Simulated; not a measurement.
# hcp Ti (1 0 0) on germanium (0 0 1), 2 S added to 5 surface sites at each interface (film strained to the substrate, started from cuts of the bulks and a machine-learned relaxation; slabs Ge60 and Ti48S4, which can lie off the formulas)

A periodic stack without vacuum, hcp Ti (1 0 0) on germanium (0 0 1), 2 S added to 5 surface sites at each interface (film strained to the substrate, started from cuts of the bulks and a machine-learned relaxation; slabs Ge60 and Ti48S4, which can lie off the formulas): substrate slab Ge60, film Ti48S4, surface cells [[0, -1], [5, 1]] and [[2, 0], [3, 3]], film strained by -2.0 and +3.2 %, outermost planes Ge/Ge and Ti/Ti as cut, which need not be the usual terminations and can put a slab off its formula.

The start was prepared with a machine-learned potential, and the result is one local minimum, with the in-plane cell held and forces under 0.04 eV/Å; the film can end far from its bulk form.

Calculation: PBE (plane waves to 420 eV, PAW). Spin–orbit coupling is left out; the runs are not spin-polarised; PBE gaps are too small against experiment. Its k-point mesh 5×2×1, Fermi–Dirac width 0.05 eV.

| Property | Value |
|---|---|
| interface area | 82.9 Å² |
| period | 27.39 Å |
| heights between the nearest atoms of the two slabs at the two interfaces | -0.98 and -1.73 Å |
| Ge–Ti contacts across the interfaces within 1.22 times the sum of covalent radii | 70, mean 2.82 Å |

```
CELL_PARAMETERS angstrom
      5.75933    -0.00031     0.08975
      8.64009    14.40004     0.14151
      2.61158     0.79437    27.43070
ATOMIC_POSITIONS crystal
  Ge 0.93954 0.97148 0.03068
  Ge 0.18991 0.22240 0.06212
  Ge 0.74956 0.20084 0.97746
  Ge 0.60893 0.57954 0.05435
  Ge 0.85640 0.82952 0.03480
  Ge 0.25859 0.09021 0.00640
  Ge 0.22901 0.24199 0.97135
  Ge 0.63991 0.46342 0.99525
  Ge 0.59744 0.73270 0.02290
  Ge 0.29112 0.81255 0.94891
  Ge 0.42583 0.97832 0.14313
  Ge 0.65133 0.18076 0.14700
  Ge 0.81882 0.37843 0.14459
  Ge 0.03127 0.57347 0.14541
  Ge 0.23579 0.77870 0.14613
  Ge 0.58917 0.07716 0.09579
  Ge 0.68706 0.29733 0.08666
  Ge 0.03136 0.45865 0.09116
  Ge 0.13000 0.68679 0.09432
  Ge 0.35109 0.87814 0.08578
  Ge 0.87307 0.97467 0.25128
  Ge 0.09445 0.17081 0.25313
  Ge 0.29358 0.36948 0.24919
  Ge 0.48581 0.57174 0.25182
  Ge 0.68486 0.77396 0.24900
  Ge 0.01548 0.07495 0.20015
  Ge 0.20640 0.27273 0.19678
  Ge 0.41092 0.47704 0.19883
  Ge 0.61059 0.67309 0.19837
  Ge 0.80440 0.87715 0.19648
  Ge 0.31752 0.96868 0.35908
  Ge 0.54168 0.16525 0.36148
  Ge 0.76379 0.36026 0.35630
  Ge 0.93625 0.56693 0.35211
  Ge 0.14078 0.76818 0.35271
  Ge 0.45878 0.06993 0.30780
  Ge 0.66452 0.26642 0.30491
  Ge 0.87198 0.46509 0.30178
  Ge 0.05864 0.67145 0.30175
  Ge 0.26043 0.87218 0.30170
  Ge 0.72836 0.96447 0.46979
  Ge 0.04181 0.14069 0.47810
  Ge 0.21728 0.36548 0.45685
  Ge 0.37732 0.56250 0.45617
  Ge 0.60093 0.76383 0.45309
  Ge 0.90273 0.06320 0.41906
  Ge 0.11780 0.25672 0.41622
  Ge 0.32488 0.46520 0.40096
  Ge 0.51427 0.66304 0.40507
  Ge 0.72604 0.86894 0.40478
  Ge 0.09702 0.04476 0.57198
  Ge 0.30756 0.22757 0.57249
  Ge 0.79711 0.34334 0.56192
  Ge 0.68813 0.58558 0.56210
  Ge 0.16632 0.73393 0.55511
  Ge 0.55619 0.02208 0.59092
  Ge 0.58447 0.27015 0.51435
  Ge 0.77859 0.46626 0.50329
  Ge 0.95392 0.66276 0.51034
  Ge 0.19109 0.86627 0.50580
  Ti 0.45397 0.32294 0.62589
  Ti 0.95921 0.32280 0.65052
  Ti 0.40501 0.67072 0.63812
  Ti 0.94571 0.65082 0.61293
  Ti 0.60665 0.87733 0.55503
  Ti 0.05090 0.89068 0.59956
  Ti 0.92768 0.48513 0.65085
  Ti 0.44737 0.48452 0.65088
  Ti 0.76937 0.79484 0.69304
  Ti 0.21664 0.81187 0.70176
  Ti 0.13705 0.14126 0.64409
  Ti 0.67344 0.12606 0.64169
  Ti 0.29292 0.23541 0.72302
  Ti 0.74101 0.24902 0.71585
  Ti 0.23777 0.60856 0.72550
  Ti 0.75073 0.60400 0.72207
  Ti 0.23980 0.96629 0.66613
  Ti 0.70435 0.97113 0.68418
  Ti 0.73784 0.42585 0.74048
  Ti 0.24941 0.41782 0.73327
  Ti 0.76838 0.72954 0.78692
  Ti 0.29643 0.73086 0.78986
  Ti 0.80150 0.07165 0.74382
  Ti 0.25481 0.08201 0.74554
  Ti 0.96451 0.23083 0.80467
  Ti 0.50059 0.20668 0.81143
  Ti 0.03371 0.54536 0.81076
  Ti 0.54831 0.55055 0.81330
  Ti 0.29563 0.90857 0.77081
  Ti 0.79842 0.89277 0.77544
  Ti 0.49160 0.39303 0.83067
  Ti 0.01669 0.37865 0.83404
  Ti 0.55380 0.67398 0.88791
  Ti 0.07050 0.67565 0.86562
  Ti 0.48955 0.03893 0.84175
  Ti 0.99009 0.05036 0.84340
  Ti 0.45903 0.27486 0.89731
  Ti 0.07666 0.17586 0.89835
  Ti 0.99439 0.47552 0.91258
  Ti 0.44345 0.51570 0.90988
  Ti 0.04625 0.86222 0.86286
  Ti 0.53109 0.85368 0.86355
  Ti 0.35029 0.36092 0.01209
  Ti 0.78140 0.34792 0.92685
  Ti 0.24840 0.65651 0.99071
  Ti 0.82024 0.78201 0.94559
  Ti 0.18879 0.99809 0.94441
  Ti 0.63640 0.07935 0.92704
  S  0.22835 0.48300 0.58295
  S  0.50855 0.79677 0.62610
  S  0.97261 0.61311 0.94235
  S  0.64370 0.93923 0.91558
```
